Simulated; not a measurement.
**Response to strain in SiC**

Base system: SiC in the zinc blende structure (space group F-43m, No. 216; a = 4.357 Å). Axes: x, y, z lie along the cube axes.

Strains are applied to the cell and any free atomic positions relax.

Computed with PBEsol, PAW, 420 eV (no spin-orbit coupling).

| uniaxial strain ε_zz (%) | band gap (eV) |
|---|---|
| 0 | 1.24 |
| 0.5 | 1.22 |
| 1 | ? |
| 1.5 | 1.18 |
| 2 | 1.16 |
| 2.5 | 1.14 |
| 3 | 1.11 |

Question: Fit E_g = E₀ + Dε (ε in %) to the rows shown and predict the withheld row.

Answer: Least squares on the printed values gives E₀ = 1.24 eV, D = -42.1 meV per % of strain (largest residual 0.01 eV); this predicts 1.20 eV, and the run gives 1.20 eV, in agreement.

No phonon test of stability was made.
